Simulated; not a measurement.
The reference is MoS2 in the 2H-MoS2 type structure (space group P6_3/mmc, No. 194; a = 3.1090 Å, c = 11.7088 Å; layered, stacked along the Cartesian z axis).

Perturbation: Se takes the place of S on all its sites; the structure is relaxed again.

Levels (PAW): PBEsol-D3(BJ) (420 eV, no spin-orbit coupling); r2SCAN (500 eV, no SOC); HSE06 (420 eV, spin-orbit coupling left out).

At the geometry relaxed with PBEsol-D3(BJ), these levels gave the following band gaps, in shuffled order: (a) 1.02 eV, (b) 0.54 eV, (c) 0.69 eV.

Question: Match each gap to its level.

Answer: (a) HSE06; (b) PBEsol-D3(BJ); (c) r2SCAN.

Single points use the geometry relaxed with PBEsol-D3(BJ). The hybrid gap comes from the SCF mesh plus the semilocal run's edge points and a few special points and is an upper bound. Whether these cells are dynamically stable was not tested.
